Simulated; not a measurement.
A computed series for GaCuSe2: pressure series

Take GaCuSe₂ in the chalcopyrite structure (space group I-42d, No. 122) as the base.

```
GaCuSe2
1.0
   -2.80390     2.80390     5.54824
    2.80390    -2.80390     5.54824
    2.80390     2.80390    -5.54824
Cu Ga Se
2 2 4
Cartesian
  0.00000   2.80390   2.77412
  0.00000   0.00000   0.00000
  2.80390   0.00000   2.77412
  0.00000   0.00000   5.54824
  1.40195   1.38152  -1.38706
  1.40195   1.42239   4.16118
  1.42239  -1.40195   6.93530
  1.38152   4.20586   1.38706
```

Cell and atoms are relaxed at each pressure.

The values are results of plane-wave PAW DFT at the r2SCAN level (unnamed code 500 eV), no SOC, earlier PAW set, not measurements.

```csv
change,electron mass,lattice parameter a,band gap
base,"0.071 mₑ along c, 0.079 mₑ across (at Γ)",5.608 Å,0.57 eV
pressure 1.8 GPa,"0.080 mₑ along c, 0.087 mₑ across (at Γ)",5.562 Å,0.68 eV
pressure 4.2 GPa,"0.090 mₑ along c, 0.096 mₑ across (at Γ)",5.509 Å,0.82 eV
pressure 9 GPa,–,5.422 Å,1.06 eV
pressure 18 GPa,0.13 mₑ (at Γ),5.296 Å,1.45 eV
pressure 30 GPa,"2.1 mₑ along c, 0.28 mₑ across (at Γ)",5.175 Å,1.67 eV
pressure 45 GPa,"2.2 mₑ along c, 0.28 mₑ across (at Γ)",5.071 Å,1.46 eV
```

Load acts through the strain it causes; cell and atoms are relaxed under it. Masses are band curvatures over ±0.01 Å⁻¹ around the edge. No phonon test of stability was made. Competing high-pressure phases were not computed. The final runs are not spin-polarised.
